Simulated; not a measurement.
The parent structure is TaS$_{2}$ in the CdI2 type structure (space group P-3m1, No. 164; layered, stacked along the Cartesian z axis).

```
TaS2
1.0
    3.36644     0.00000     0.00000
   -1.68322     2.91543     0.00000
    0.00000     0.00000     5.95434
Ta S
1 2
Cartesian
  0.00000   0.00000   0.00000
  0.00000   1.94362   1.51902
  1.68322   0.97181   4.43532
```

Level of theory: r2SCAN+rVV10 (PAW; 500 eV plane waves; without spin-orbit coupling).

For the base:

The lattice parameter a is 3.366 Å.

The change: cell and atoms relaxed at a pressure of 22.5 GPa.

Q: What happens to the lattice parameter a?

A: The lattice parameter a drops by 0.1849 Å to 3.182 Å.

Load acts through the strain it causes; cell and atoms are relaxed under it. Whether these cells are dynamically stable was not tested. Competing high-pressure phases were not computed. The final runs are not spin-polarised. An odd electron count without spin: TaS2.
